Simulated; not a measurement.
# What tensor shear ε_xy = −1.68 % does to Rb

Take Rb in the bcc (W type) structure (space group Im-3m, No. 229; a = 5.671 Å; relaxed with 0.1 eV smearing) as the base. Axes: x, y, z lie along the cube axes.

It is then changed as follows: a pure shear with ε_xy = ε_yx = -0.0168; the atoms relax in the strained cell.

Computed with PBE (plane waves to 420 eV, PAW, without spin-orbit coupling). k-mesh 16×16×16 (Γ-centred); smearing 0.1 eV (Fermi–Dirac).

The volume per atom drops by 0.026 Å³ to 91.17 Å³ and the space group changes from Im-3m (No. 229) to Fmmm (No. 69). The energy grows by 0.6 meV/atom and the band gap is still zero. The stress (xx, yy, zz, yz, xz, xy; compression positive) comes out as (0.0, 0.0, 0.0, 0.0, 0.0, 0.1) GPa.

Final structure:

```
CELL_PARAMETERS angstrom
     -2.88314     2.88314     2.83551
      2.88314    -2.88314     2.83551
      2.78787     2.78787    -2.83551
ATOMIC_POSITIONS crystal
  Rb 0.00000 0.00000 0.00000
```

Cost of the whole job for the changed cell (relaxation, final SCF and bands): around 100 core-seconds (rough).

Stability against distortions was not tested. The final runs are not spin-polarised.

The program is a first-principles code.
